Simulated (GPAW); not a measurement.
# Sensitivity of a calculation on MgTe₂Mo₂WSe₂S₂ (P1, 10 atoms in the cell) to its settings

```yaml
crystal:
  lattice:
    - [3.40776, 0.00000, 0.00000]
    - [1.70340, 2.95327, 0.00000]
    - [0.05024, 0.12114, 37.04892]
  atoms:
    - { symbol: Mg, position: [0.00108, 0.99550, 0.24182] }
    - { symbol: Te, position: [0.33313, 0.33464, 0.52636] }
    - { symbol: Te, position: [0.33369, 0.33159, 0.63106] }
    - { symbol: Mo, position: [0.66660, 0.66614, 0.10825] }
    - { symbol: Mo, position: [0.33307, 0.33517, 0.35283] }
    - { symbol: W, position: [0.66661, 0.66681, 0.57872] }
    - { symbol: Se, position: [0.33324, 0.33410, 0.06263] }
    - { symbol: Se, position: [0.33350, 0.33120, 0.15430] }
    - { symbol: S, position: [0.66662, 0.66628, 0.39407] }
    - { symbol: S, position: [0.66586, 0.67196, 0.31029] }
```

Base run A: LDA (Perdew-Wang 92), GPAW PAW datasets LDA (gpaw-data 1.0.1) run with GPAW, self-consistent single point.

Its settings: mode = pw; ecut = 800 eV; xc = LDA; kpts = 4 4 1; mesh shift (steps) = 0 0 0; occupations.name = methfessel-paxton; occupations.width = 0.272 eV; occupations.order = 0; nbands = -8; convergence.bands = -6; symmetry.symmorphic = false; symmetry.tolerance = 0.0005; maxiter = 100.

The starting cell comes from a database of computed structures (which also holds hypothetical and non-ambient phases and stackings), without a prior relaxation at this level. Its lattice was rescaled by a random factor within 2.5 % of one. Spin-orbit coupling is off. Spin polarisation is off. The cell holds a stack of MoSe₂, MoS₂ and WTe₂ layers, with Mg between the first two and a wide vacuum gap along the third lattice vector. The pressure is averaged over the whole cell, vacuum included, so it depends on the width of the gap and doesn't measure a distance from a bulk equilibrium volume. In the base run, forces exceed 1 eV/Å. Without a gap this mesh is coarse (it stands for a supercell whose shortest vector is 14 Å).

ΔF is the free energy per atom less that of run A. A dash stands where there is no value to compare (another energy zero or no entropy term, no result, no spin, no clean gap, or a mesh too coarse for one). Absolute energies have different zeros for different potentials, functionals, Hubbard and dispersion terms and are not compared across them.

Runs B sample the zone with one or two k-points, far too few for so small a cell.

Run A gave: pressure (GPa) -6.77; largest force (eV/Å) 1.643; k-points 10; ending converged.

Runs:
- B: kpts: 4 4 1 → 1 1 1; nbands: -8 → -18; convergence.bands: -6 → default
- C: nbands: -8 → -18; convergence.bands: -6 → default
- D: xc: LDA → PBEsol; nbands: -8 → -18; convergence.bands: -6 → default; potentials: GPAW PAW datasets PBEsol (made by gpaw-setup) [PBEsol]
- E: nbands: -8 → -18; convergence.bands: -6 → default; convergence.energy: default → 1e-07 eV/electron; convergence.density: default → 2e-05 e/electron; convergence.eigenstates: default → 1e-11
- F: kpts: 4 4 1 → 2 2 1; nbands: -8 → -18; convergence.bands: -6 → default
- G: nbands: -8 → -18; convergence.bands: -6 → default; mixer.beta: default → 0.3

Q: What does run D change against A?

A: The pressure goes from -6.77 to -5.54 GPa and the largest force goes from 1.643 to 1.367 eV/Å.

```tsv
run	ΔF (meV/atom)	pressure (GPa)	largest force (eV/Å)	k-points	ending
A	0.00	-6.77	1.643	10	converged
B	2281.9	0.21	5.327	1	converged
C	0.00	-6.77	1.646	10	converged
D	–	-5.54	1.367	10	converged
E	0.00	-6.77	1.643	10	converged
F	372.3	-5.76	1.518	4	converged
G	–	–	–	10	not converged
```
